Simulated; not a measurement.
Starting geometry of a relaxation of a model of amorphous In$_{9}$Ga$_{9}$Zn$_{9}$O$_{35}$F$_{2}$, as a machine-learned potential (CHGNet) left it. It is a model cell: composition and starting density were chosen by hand, and all elements were melted together.

```xyz
64
Lattice="9.3174 0.0000 0.0000 0.0000 9.3174 0.0000 0.0000 0.0000 9.3174" Properties=species:S:1:pos:R:3 pbc="T T T"
In     1.7000     5.3407     1.6592
In     8.2872     7.1401     9.1386
In     9.1417     5.9727     5.3620
In     7.7140     0.8341     2.3617
In     4.4329     1.2306     5.9672
In     3.2675     4.1767     4.5753
In     4.4582     7.2970     8.0397
In     2.2561     2.6218     9.0306
In     4.8008     2.6446     2.1674
Ga     1.6618     5.6557     7.5966
Ga     6.6143     7.1673     3.3652
Ga     4.9316     8.4727     1.4248
Ga     6.0552     5.2945     0.7137
Ga     3.7315     7.5350     4.4976
Ga     7.7921     4.4698     3.1898
Ga     9.0808     1.0396     8.0495
Ga     1.5812     1.9864     2.6601
Ga     8.5070     3.3155     0.4502
Zn     6.1219     5.4575     5.8853
Zn     6.9780     2.4180     5.2758
Zn     0.3667     7.8620     3.0421
Zn     4.8224     3.6573     7.8072
Zn     1.2036     2.8816     6.1876
Zn     1.7997     8.8396     0.6933
Zn     6.2747     0.9159     8.5369
Zn     1.6782     8.6872     6.4212
Zn     7.8384     8.7739     5.7156
O      0.0173     5.5120     3.2472
O      0.7660     7.1381     0.9743
O      1.5169     0.4336     8.2430
O      6.0524     7.1942     0.3759
O      0.8107     3.2963     1.4744
O      3.4792     7.8735     0.5630
O      6.0677     2.3079     7.0291
O      7.8748     5.0375     0.3478
O      9.1942     6.1354     7.4804
O      7.0816     0.7104     4.4012
O      3.1995     2.6855     7.0883
O      5.7220     0.8035     1.2961
O      8.0006     8.8333     7.7408
O      7.9877     1.5053     0.1833
O      5.1818     3.7156     0.4223
O      2.4360     4.7815     8.9949
O      3.1432     9.1245     5.1503
O      0.3393     8.0468     5.0757
O      0.6071     0.4461     2.2820
O      1.5867     4.7905     5.8702
O      5.0081     8.0754     3.2312
O      4.3643     5.9184     5.0625
O      7.4105     2.9559     2.2483
O      7.5918     4.2665     5.0815
O      3.0021     1.5860     1.4416
O      6.2832     5.4687     2.6553
O      7.1348     6.9772     5.1374
O      4.8852     2.6573     4.3443
O      7.8158     8.0238     2.2612
O      5.5113     5.4830     7.7139
O      2.6323     7.1218     7.0848
O      3.3161     4.3273     2.5221
O      1.8978     2.5131     4.3555
O      5.0742     9.1627     7.4360
O      0.3036     2.9321     8.0773
F      2.3487     7.0045     3.2722
F      9.0860     1.4513     6.0712
```

Calculation: PBE, scalar-relativistic without spin-orbit coupling (plane waves to 420 eV, PAW). Sampling: the zone centre alone; Fermi-Dirac width 0.02 eV; no spin polarisation. The cell may change its volume and shape.

Bonds are counted up to In-In 3.12 Å, In-Ga 2.90 Å, In-Zn 2.90 Å, In-O 2.84 Å, In-F 2.39 Å, Ga-Ga 2.68 Å, Ga-Zn 2.68 Å, Ga-O 2.32 Å, Ga-F 2.15 Å, Zn-Zn 2.68 Å, Zn-O 2.54 Å, Zn-F 2.15 Å, O-O 1.58 Å, O-F 1.48 Å, F-F 1.37 Å. Two cations that share two anions don't count as bonded, nor two that share one unless they lie closer than In-In 3.04 Å, In-Ga 2.82 Å, In-Zn 2.82 Å, Ga-Ga 2.61 Å, Ga-Zn 2.61 Å, Zn-Zn 2.61 Å.

Problem. What does the relaxation do?

Solution. The energy falls by 26 meV/atom in 19 steps, and the largest force component goes from 0.31 to 0.010 eV/Å. The calculation finished and met its thresholds. The volume changes by +4.3 %, to 843.6 Å³ (the energy change holds a step of up to some meV/atom where a fresh plane-wave basis is taken at the new cell). Stress components of up to 0.0 GPa stay. Mean coordination at one set of cut-offs (metal atoms count anions alone where O, N, F or Cl are present): In 5.56 to 5.67, Ga 4.22 to 4.33, Zn 4.44 to 4.11, O 3.57 to 3.54, F 1.50 to 1.50.

Problem. How do the atoms move (Å, apart from the cell's own change and a common shift)?

Solution. 
| atom | dx | dy | dz |
|---|---|---|---|
| Zn24 | 0.19 | -0.53 | -0.66 |
| Zn23 | -0.53 | 0.17 | -0.21 |
| In6 | -0.04 | -0.15 | 0.35 |
| O58 | -0.16 | 0.12 | 0.30 |
| In9 | -0.35 | 0.02 | 0.00 |
| O46 | -0.25 | 0.23 | 0.09 |
| Zn21 | 0.10 | 0.29 | -0.13 |
| O50 | 0.32 | 0.04 | 0.10 |
| O49 | -0.03 | 0.03 | 0.29 |
| O59 | -0.12 | 0.05 | 0.25 |
| O61 | 0.11 | -0.22 | -0.11 |
| F64 | -0.25 | 0.00 | -0.03 |
| O38 | 0.24 | 0.10 | -0.03 |
| Zn25 | 0.12 | -0.20 | -0.11 |
| In7 | -0.02 | -0.15 | -0.20 |
| Zn26 | 0.03 | 0.00 | -0.22 |
| O42 | 0.12 | 0.04 | 0.18 |
| Zn22 | 0.13 | -0.12 | 0.12 |
| In1 | -0.06 | -0.06 | 0.20 |
| O33 | 0.20 | -0.02 | -0.05 |
| O34 | -0.09 | -0.19 | 0.01 |
| Ga14 | 0.12 | -0.10 | -0.14 |
| O36 | 0.09 | 0.15 | 0.10 |
| O30 | -0.07 | 0.00 | -0.18 |
| O51 | -0.09 | -0.08 | 0.14 |
| Ga12 | 0.13 | 0.01 | -0.14 |
| In8 | -0.09 | 0.05 | -0.15 |
| O52 | -0.12 | 0.12 | -0.05 |
| In3 | 0.02 | 0.17 | 0.04 |
| O41 | -0.02 | 0.15 | -0.09 |
| In2 | -0.01 | 0.02 | 0.17 |
| O53 | 0.15 | 0.06 | 0.05 |
| Ga11 | 0.13 | 0.06 | -0.07 |
| O44 | 0.11 | -0.11 | -0.03 |
| O48 | 0.13 | -0.07 | -0.04 |
| O57 | 0.02 | -0.12 | 0.09 |
| O60 | -0.11 | -0.03 | 0.10 |
| Zn20 | -0.14 | 0.00 | -0.04 |
| In5 | 0.03 | -0.14 | 0.00 |
| Ga17 | -0.14 | 0.01 | -0.01 |
| O37 | -0.13 | -0.03 | 0.00 |
| O56 | 0.09 | 0.06 | -0.08 |
| O55 | -0.12 | -0.06 | 0.02 |
| In4 | -0.08 | 0.08 | -0.06 |
| Ga13 | 0.11 | 0.00 | -0.07 |
| O31 | 0.12 | -0.01 | -0.04 |
| O28 | -0.06 | -0.07 | 0.08 |
| Ga10 | -0.04 | 0.05 | 0.09 |
| O29 | 0.09 | 0.02 | 0.07 |
| O47 | -0.06 | 0.07 | 0.05 |
| Ga15 | 0.02 | 0.03 | 0.10 |
| F63 | 0.07 | 0.01 | 0.08 |
| O43 | -0.05 | 0.01 | 0.09 |
| O45 | -0.02 | 0.08 | -0.06 |
| O62 | 0.05 | -0.02 | -0.08 |
| Ga18 | 0.07 | 0.02 | 0.06 |
| O54 | 0.09 | 0.01 | 0.02 |
| O40 | 0.02 | 0.03 | 0.08 |
| O32 | 0.02 | 0.06 | -0.05 |
| O39 | 0.00 | 0.01 | -0.08 |
| Zn27 | 0.01 | 0.06 | -0.01 |
| Zn19 | 0.03 | 0.03 | -0.04 |
| O35 | 0.01 | -0.01 | -0.04 |
| Ga16 | 0.02 | -0.02 | -0.01 |
